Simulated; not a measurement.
Terminations of the (10-11) face of Bi2Te3 against the chemical potential of Te. Δμ(Te) runs from -0.39 eV (Bi-rich) to 0 (Te-rich), a span set by the bulk's formation energy; reservoirs: rhombohedral Bi, trigonal Te. Values are surface energies in J/m², without vibrational terms. Labels give the top and bottom planes; other terminations than these are not in the comparison.

Method: PBE with D3(BJ) dispersion (plane waves to 420 eV, PAW).

Terminations: Bi / Bi (stoichiometric); Bi / Bi (excess 2 Bi).

Problem. Which termination is lowest at each limit, and at what surface energy?

Solution. Bi-rich: Bi / Bi (stoichiometric), 0.84 J/m²; Te-rich: Bi / Bi (stoichiometric), 0.84 J/m².
